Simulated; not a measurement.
## Short convergence ladders for RuO2 (Cmm2, 6 atoms in the cell)

```xyz
6
Lattice="4.5035 0.0000 0.0000 0.0000 4.5035 0.0000 0.0000 0.0000 3.1193" Properties=species:S:1:pos:R:3 pbc="T T T"
Ru     0.0000     0.0000     0.0500
Ru     2.2517     2.2517     1.5597
O      1.3781     1.3781     0.0000
O      3.6298     0.8737     1.5597
O      0.8737     3.6298     1.5597
O      3.1254     3.1254     0.0000
```

Base method: PBEsol, default PAW files made with PBE (plane waves).

Base settings: basis.ecutwfc = 420 eV; kpoints.mp_grid.grid = 5 5 8; hamiltonian.xc = pbesol; hamiltonian.pseudopotentials = {kind: paw} (the program's default PAW files); scf.occupations.method = gaussian; scf.occupations.width = 0.1 eV.

The count of work is k-points × plane waves × bands × iterations; it is no time. 

**The cutoff for other potential files**

Level: DFT, PBEsol, plane waves, harder PAW files (source: dft) made with PBE.

In this ladder: hamiltonian.pseudopotentials = {kind: paw, source: dft}.

The second cell is the first with its lattice scaled by 0.98.

The mesh stays at the base's, so the ladder's end is converged at best in this setting alone.

The first pressure column holds the program's estimate of the finite-basis (Pulay) stress, which hides part of the cutoff error; the other is without it.

Only quantities that move along the ladder and can be compared are tabulated.

```tsv
basis.ecutwfc	free energy less the last step's (meV/atom)	energy of the compressed cell less the first (meV/atom)	pressure (GPa)	pressure without the Pulay estimate (GPa)	largest difference of a force vector from the last step's (eV/Å)	count of work / last
420 eV	1595.82	22.21	-5.52	-109.48	0.383	0.095
510 eV	409.34	5.71	-6.86	-40.23	0.040	0.14
650 eV	40.16	6.88	-6.73	-11.34	0.005	0.21
790 eV	3.27	7.09	-6.72	-7.15	0.001	0.28
930 eV	1.16	7.09	-6.72	-6.73	0.000	0.36
1115 eV	0.75	7.09	-6.72	-6.75	0.000	0.47
1395 eV	0.39	7.09	-6.72	-6.73	0.000	0.65
1860 eV	0.00	7.09	-6.72	-6.72	0.000	1.0
```

Coarsest basis.ecutwfc that holds the energy of the compressed cell less the first within 0.5 meV/atom of the last step, with all finer ones: 650 eV, at 0.21 of the last step's count of work; the step before is off by 1.4 meV/atom.

Coarsest basis.ecutwfc that holds the pressure within 0.2 GPa of the last step, with all finer ones: 510 eV, at 0.14 of the last step's count of work; the step before is off by 1.2 GPa.

Coarsest basis.ecutwfc that holds the free energy within 2 meV/atom of the last step, with all finer ones: 930 eV, at 0.36 of the last step's count of work; the step before is off by 3.3 meV/atom.

The energy difference between the two cells stays within 1 meV/atom of the last step's from 650 eV on, the total only from 1115 eV on: much of the error is common to both cells and cancels.

At the lowest cutoff the pressure without the Pulay estimate lies 103 GPa under the last step's, the usual sign of Pulay stress in an incomplete plane-wave basis.

**The density cutoff**

The second cell is the first with its lattice scaled by 0.98.

The mesh stays at the base's, so the ladder's end is converged at best in this setting alone.

Only quantities that move along the ladder and can be compared are tabulated.

| basis.ecutrho_ratio | free energy less the last step's (meV/atom) | energy of the compressed cell less the first (meV/atom) | pressure (GPa) |
|---|---|---|---|
| 2 | -1.87 | 6.11 | -6.25 |
| 3 | 0.13 | 7.03 | -6.75 |
| 4 | 0.00 | 7.06 | -6.73 |
| 5 | 0.00 | 7.06 | -6.73 |
| 6 | 0.00 | 7.06 | -6.73 |
| 8 | 0.00 | 7.06 | -6.73 |
| 10 | 0.00 | 7.06 | -6.73 |
| 12 | 0.00 | 7.06 | -6.73 |
| 16 | 0.00 | 7.06 | -6.73 |

Coarsest basis.ecutrho_ratio that holds the free energy within 0.5 meV/atom of the last step, with all finer ones: 3; the step before is off by 1.9 meV/atom.

Coarsest basis.ecutrho_ratio that holds the energy of the compressed cell less the first within 0.5 meV/atom of the last step, with all finer ones: 3; the step before is off by 0.95 meV/atom.

Coarsest basis.ecutrho_ratio that holds the pressure within 0.05 GPa of the last step, with all finer ones: 3; the step before is off by 0.48 GPa.

The energy difference between the two cells stays within 1 meV/atom of the last step's from 2 on, the total only from 3 on: much of the error is common to both cells and cancels.

**The relaxed cell against the cutoff**

On RuO2 (P4_2/mnm, 6 atoms in the cell): atoms on their sites.

In this ladder: relax = cell and atoms.

The mesh stays at the base's, so the ladder's end is converged at best in this setting alone.

Only quantities that move along the ladder and can be compared are tabulated.

| basis.ecutwfc | relaxed volume (Å³/atom) | relaxation steps |
|---|---|---|
| 210 eV | 10.309 | 69 |
| 250 eV | 10.045 | 25 |
| 295 eV | 10.188 | 16 |
| 355 eV | 10.276 | 10 |
| 420 eV | 10.279 | 6 |
| 505 eV | 10.277 | 4 |
| 630 eV | 10.278 | 6 |
| 840 eV | 10.278 | 5 |

Coarsest basis.ecutwfc that holds the relaxed volume within 0.01 Å³/atom of the last step, with all finer ones: 355 eV; the step before is off by 0.091 Å³/atom.

At the lowest cutoff the cell relaxes to a volume 0.3 % larger than at the highest. The program relaxes on a stress corrected for the finite basis.

On the base run: the starting cell has typed, rounded lattice constants, without a prior relaxation at this level. Its lattice was rescaled by up to half a per cent. One atom was moved a little off its site on purpose. Spin polarisation is off. In the base run, forces exceed 1 eV/Å.

Keys are those of the program.
